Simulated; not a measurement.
**Habitual settings against a tight run: Cu3Au (Pm-3m, 4 atoms in the cell)**

Self-consistent single point.

```
Cu3Au
1.0
    3.70850     0.00000     0.00000
    0.00000     3.70850     0.00000
    0.00000     0.00000     3.70850
Cu Au
3 1
Direct
  0.00000   0.50000   0.50000
  0.50000   0.00000   0.50000
  0.50000   0.50000   0.00000
  0.00000   0.00000   0.00000
```

Computed with PBEsol, default PAW files made with PBE (plane waves).

Base settings: basis.ecutwfc = 420 eV; kpoints.mp_grid.grid = 7 7 7; kpoints.mp_grid.shift = 0.5 0.5 0.5; hamiltonian.xc = pbesol; hamiltonian.pseudopotentials = {kind: paw} (the program's default PAW files); scf.occupations.method = methfessel_paxton; scf.occupations.width = 0.2 eV.

Tight run (finer mesh or higher cutoff; not a proven limit): basis.ecutwfc: 420 eV → 590 eV; kpoints.mp_grid.grid: 7 7 7 → 10 10 10; scf.convergence.dr2_threshold: default (1e-07 eV) → 1e-09 eV. It gave Fermi level (on the code's own zero) 18.65 eV; pressure 0.70 GPa.

Quick runs, as changes from the base:
- A: the base itself
- B: basis.ecutwfc: 420 eV → 210 eV; kpoints.mp_grid.grid: 7 7 7 → 4 4 4; hamiltonian.xc: pbesol → lda; scf.convergence.dr2_threshold: default (1e-07 eV) → 0.001 eV [LDA (PW92)]
- C: basis.ecutwfc: 420 eV → 250 eV; kpoints.mp_grid.grid: 7 7 7 → 1 1 1; scf.occupations.method: methfessel_paxton → fermi_dirac; scf.occupations.width: 0.2 eV → 0.5 eV; scf.convergence.dr2_threshold: default (1e-07 eV) → 0.001 eV
- D: basis.ecutwfc: 420 eV → 250 eV; kpoints.mp_grid.grid: 7 7 7 → 6 6 6
- E: basis.ecutwfc: 420 eV → 335 eV; kpoints.mp_grid.grid: 7 7 7 → 6 6 6; scf.occupations.method: methfessel_paxton → fermi_dirac; scf.occupations.width: 0.2 eV → 0.272 eV
- F: basis.ecutwfc: 420 eV → 295 eV; kpoints.mp_grid.grid: 7 7 7 → 4 4 4; scf.occupations.method: methfessel_paxton → fermi_dirac; scf.occupations.width: 0.2 eV → 0.272 eV; scf.convergence.dr2_threshold: default (1e-07 eV) → 0.001 eV

Energies are extrapolated to zero smearing width, which holds to low order in the width alone.

Dashes: energy of B, another energy zero.

† marks runs with another functional, U, potentials or spin treatment: their distance from the tight run is not a convergence error alone.

The count of work is k-points × plane waves × bands × iterations; it is no time. 

Pressures in the table are the program's without its Pulay estimate, at a fixed set of plane waves; the tight run's value above holds the estimate.

The starting cell comes from a database of computed structures (which also holds hypothetical and non-ambient phases and stackings), without a prior relaxation at this level. Its lattice was rescaled by a random factor within 2.5 % of one. Spin polarisation is off.

```tsv
run	energy less tight (meV/atom)	pressure less tight (GPa)	count of work / tight
A	5.1	0.09	0.31
B†	–	-622.70	0.017
C	4950.6	-107.48	0.0058
D	2252.9	-181.28	0.062
E	38.5	-5.00	0.10
F	342.1	-33.45	0.028
```

Among the runs at the tight run's level, the energy misses run from 5.1 to 4950.6 meV/atom.

Keys are those of the program.
